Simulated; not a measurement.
# A computed series for K2S: response to strain

The parent structure is K₂S in the anti-fluorite structure (space group Fm-3m, No. 225; a = 7.3360 Å). Axes: x, y, z lie along the cube axes.

Strains are applied to the cell and any free atomic positions relax; under biaxial strain the out-of-plane vector relaxes too.

Calculations: PBEsol, no spin-orbit coupling.

Notes on the quantities. energy relative to the base: free energy F.

| biaxial strain, plane normal [001], relaxed out of plane (%) | energy relative to the base (meV/atom) |
|---|---|
| -3 | 7.7 |
| -2.5 | 5.3 |
| -2 | 3.4 |
| -1.5 | 1.9 |
| -1 | ? |
| -0.5 | 0.2 |
| 0 | 0.0 |

Fit ΔE = Aε² + Bε³ (ε in %) to the rows shown and predict the withheld row.

Least squares on the printed values gives A = 0.831 and B = -0.0080 meV/atom (largest residual 0.0 meV/atom); this predicts 0.8 meV/atom, and the run gives 0.8 meV/atom, in agreement.

No phonon test of stability was made.
